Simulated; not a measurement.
Input and output of a self-consistent single point for TlI (Cmcm, 4 atoms in the cell) (unnamed code).

Level of theory: LDA (PW92), default PAW files made with PBE (plane waves; the unnamed code).

```
TlI
1.0
    2.33774    -6.54408     0.00000
    2.33774     6.54408     0.00000
    0.00000     0.00000     5.24366
Tl I
2 2
Direct
  0.39154   0.60846   0.75000
  0.60846   0.39154   0.25000
  0.13601   0.86399   0.75000
  0.86399   0.13601   0.25000
```

Reference input (self-consistent single point, DFT, PBEsol, plane waves, default PAW files made with PBE): basis.ecutwfc = 420 eV; kpoints.mp_grid.grid = 7 7 6; hamiltonian.xc = pbesol; hamiltonian.pseudopotentials = {kind: paw} (the program's default PAW files); scf.occupations.method = fermi_dirac; scf.occupations.width = 0.02 eV. This run's input differs from it in these lines:

Unnamed-code input:
```diff
@@ -16,3 +16,3 @@
 hamiltonian:
-  xc: pbesol
+  xc: lda
   pseudopotentials: { kind: paw }
```

Log, with long lists cut:

```
SCF iter   1: F=—  HF=-37006.953304 eV  |F-HF|=—  |Δ(HF+E_count)|=         —  Δρ=4.05e-3  dr2=2.45e-2  ethr=1.77e-3  ⟨swp⟩=9.1  Hψ=10166  notcnv=0
all-band conjugate gradients solve this SCF's bands
preconditioner: auto → Resta (q_TF=auto, 2.316 Å⁻¹)
SCF iter   2: F=—  HF=-37006.943673 eV  |F-HF|=—  |Δ(HF+E_count)|=   9.63e-3  Δρ=2.06e-3  dr2=5.88e-3  ethr=4.09e-5  ⟨swp⟩=2.4  Hψ=4266  notcnv=0  defer=114
SCF iter   3: F=—  HF=-37006.942299 eV  |F-HF|=—  |Δ(HF+E_count)|=   1.37e-3  Δρ=4.37e-4  dr2=3.45e-4  ethr=9.79e-6  ⟨swp⟩=2.0  Hψ=3737  notcnv=0  defer=114
SCF iter   4: F=—  HF=-37006.942184 eV  |F-HF|=—  |Δ(HF+E_count)|=   1.16e-4  Δρ=1.42e-4  dr2=4.46e-5  ethr=5.76e-7  ⟨swp⟩=2.0  Hψ=4110  notcnv=0  defer=114
SCF iter   5: F=—  HF=-37006.942177 eV  |F-HF|=—  |Δ(HF+E_count)|=   6.27e-6  Δρ=3.00e-5  dr2=1.20e-6  ethr=7.43e-8  ⟨swp⟩=2.0  Hψ=2648  notcnv=0  defer=114
SCF iter   6: F=-37006.942178 eV  HF=-37006.942178 eV  |F-HF|=1.35e-8  |Δ(HF+E_count)|=   6.40e-7  Δρ=6.63e-6  dr2=9.37e-8  ethr=1.67e-10  ⟨swp⟩=8.6  Hψ=11156  notcnv=0
SCF 1 converged in 6 iterations: F = -37006.942178 eV  dr2 = 9.37e-8
Free energy (F): -37006.942178 eV
Internal energy: -37006.942178 eV  (E = F + TS)
E sigma→0 (E₀):  -37006.942178 eV
Fermi energy:    5.874225 eV
--- Forces (eV/Å), atoms counted from 1 ---
  atom   1  Tl     0.00000000     0.08543582     0.00000000
  atom   2  Tl     0.00000000    -0.08543582    -0.00000000
  atom   3  I      0.00000000    -0.00205466    -0.00000000
  atom   4  I      0.00000000     0.00205466     0.00000000
--- Stress (GPa, compression-positive) ---
       -2.331627       0.000000       0.000000
        0.000000      -2.363732      -0.000000
        0.000000      -0.000000      -2.564014
  P = ⅓ Tr σ = -2.4198 GPa (-24.198 kbar)
  The stress holds the Pulay correction. Without it, at fixed plane waves, as pw.x and ABINIT print it: P = -2.4467 GPa
```

The run converged in 6 iterations. Against the reference run the pressure goes from -1.26 to -2.42 GPa, the largest force goes from 0.053 to 0.085 eV/Å and the gap on the mesh goes from 2.178 to 2.109 eV.

The starting cell comes from a database of computed structures (which also holds hypothetical and non-ambient phases and stackings), without a prior relaxation at this level. Spin-orbit coupling is off. The unnamed code's pressure includes its estimate of the finite-basis (Pulay) stress.
